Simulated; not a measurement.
The reference is NbC in the rock salt structure (space group Fm-3m, No. 225).

```yaml
crystal:
  lattice:
    - [0.00000, 2.24093, 2.24093]
    - [2.24093, 0.00000, 2.24093]
    - [2.24093, 2.24093, 0.00000]
  atoms:
    - { symbol: C, position: [0.00000, 0.00000, 0.00000] }
    - { symbol: Nb, position: [0.50000, 0.50000, 0.50000] }
```

The values are results of r2SCAN (PAW, spin-orbit coupling left out), not measurements.

One change was made to it. Results:

The density rises by 0.215 g/cm³ to 7.96 g/cm³; the shortest interatomic distance shrinks by 0.0384 bohr (4.235 bohr → 4.196 bohr).

Question: Name the change that was made.
A) pressure 1.8 GPa
B) pressure −2 GPa
C) pressure 9 GPa
D) pressure −1 GPa
E) pressure 18 GPa

Answer: C, pressure 9 GPa. For comparison, the density in the other runs: pressure 1.8 GPa gives 7.78 g/cm³; pressure −2 GPa gives 7.69 g/cm³; pressure −1 GPa gives 7.72 g/cm³; pressure 18 GPa gives 8.15 g/cm³.

Load acts through the strain it causes; cell and atoms are relaxed under it. No phonon test of stability was made. No other phases were tried under pressure. The final runs are not spin-polarised. An odd electron count without spin: NbC.
